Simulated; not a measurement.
A 94-atom cell of Ta vacancy + N vacancy in TaN (P-6m2), charge 0, off equilibrium (a step of a relaxation). Method: PBE, PAW (plane waves to 420 eV). 4×4×3 shifted k-points, no spin polarisation. The relaxation began from host sites. No random moves were made. The vacancy pair leaves this cell without symmetry (P1), so none is held.

```
94
Lattice="8.850 0.000 0.000 0.000 10.219 0.000 0.000 0.000 11.591" Properties=species:S:1:pos:R:3 pbc="T T T"
Ta     1.513     2.497     1.467
N      0.019     3.360     0.026
Ta    -0.001    -0.002     4.149
Ta     1.491     2.554     4.331
N     -0.005     3.381     2.881
N      1.582     0.913     2.935
Ta     0.000     0.000     7.237
Ta     1.474     2.524     7.244
N      0.005     3.396     5.797
N      1.437     0.831     5.752
Ta    -0.020    -0.013    10.304
Ta     1.491     2.550    10.129
N      0.001     3.397     8.690
N      1.430     0.828     8.720
Ta     0.000     5.100     1.448
Ta     1.403     7.699     1.453
N      0.013     8.414    -0.054
N      1.480     5.968     0.012
Ta     0.001     5.099     4.338
Ta     1.469     7.641     4.351
N      0.002     8.368     2.964
N      1.484     5.962     2.883
Ta     0.000     5.100     7.246
Ta     1.456     7.677     7.237
N     -0.004     8.556     5.758
N      1.471     5.953     5.802
Ta     0.001     5.090    10.155
Ta     1.474     7.664    10.147
N     -0.001     8.554     8.721
N      1.471     5.964     8.694
Ta     2.918     0.057     1.468
Ta     4.414     2.535     1.444
N      2.940     3.407     0.009
N      4.421     0.830     0.015
Ta     2.957     0.014     4.332
Ta     4.425     2.554     4.345
N      2.957     3.423     2.887
N      4.438     0.841     2.881
Ta     2.920     0.014     7.245
Ta     4.425     2.556     7.239
N      2.946     3.408     5.799
N      4.420     0.851     5.805
Ta     2.954     0.020    10.127
Ta     4.410     2.542    10.150
N      2.953     3.409     8.687
N      4.431     0.853     8.681
Ta     2.962     5.113     1.444
Ta     4.419     7.690     1.447
N      2.917     8.557     0.023
N      4.427     5.977     0.000
Ta     2.953     5.115     4.346
Ta     4.426     7.680     4.338
N      2.923     8.523     2.885
N      4.427     5.972     2.892
Ta     2.954     5.116     7.246
Ta     4.425     7.673     7.246
N      2.946     8.524     5.797
N      4.429     5.971     5.795
Ta     2.952     5.110    10.147
Ta     4.417     7.687    10.156
N      2.945     8.521     8.689
N      4.427     5.973     8.703
Ta     5.971     0.064     1.446
Ta     7.372     2.474     1.453
N      5.902     3.401     0.012
N      7.295     0.912    -0.056
Ta     5.890     0.010     4.349
Ta     7.355     2.562     4.347
N      5.898     3.407     2.880
N      7.252     0.926     2.963
Ta     5.924     0.008     7.240
Ta     7.378     2.531     7.237
N      5.897     3.410     5.801
N      7.412     0.831     5.756
Ta     5.899     0.018    10.147
Ta     7.376     2.555    10.149
N      5.900     3.396     8.695
N      7.409     0.834     8.722
Ta     5.895     5.111     1.446
Ta     7.465     7.690     1.448
N      5.927     8.534     0.024
N      7.374     5.964     0.010
Ta     5.900     5.108     4.342
Ta     7.377     7.644     4.347
N      5.927     8.532     2.872
N      7.368     5.960     2.883
Ta     5.899     5.110     7.251
Ta     7.392     7.674     7.244
N      5.904     8.517     5.800
N      7.378     5.953     5.801
Ta     5.903     5.106    10.147
Ta     7.386     7.654    10.147
N      5.905     8.522     8.695
N      7.381     5.958     8.696
```

Which atoms (counted from 1) feel the largest forces, and how much energy is released by the end of this relaxation?


```json
[
 {"atom": "Ta63", "Fx": "-0.92", "Fy": "-1.05", "Fz": "0.04", "size (eV/Å)": "1.40"},
 {"atom": "Ta80", "Fx": "-1.37", "Fy": "-0.25", "Fz": "0.05", "size (eV/Å)": "1.39"},
 {"atom": "Ta64", "Fx": "0.48", "Fy": "1.22", "Fz": "-0.08", "size (eV/Å)": "1.31"},
 {"atom": "Ta16", "Fx": "1.27", "Fy": "-0.21", "Fz": "-0.09", "size (eV/Å)": "1.30"},
 {"atom": "Ta3", "Fx": "-0.05", "Fy": "-0.02", "Fz": "1.18", "size (eV/Å)": "1.18"},
 {"atom": "Ta11", "Fx": "0.09", "Fy": "0.09", "Fz": "-1.07", "size (eV/Å)": "1.08"}
]
```
Relaxation lowers the energy by 0.40 eV.
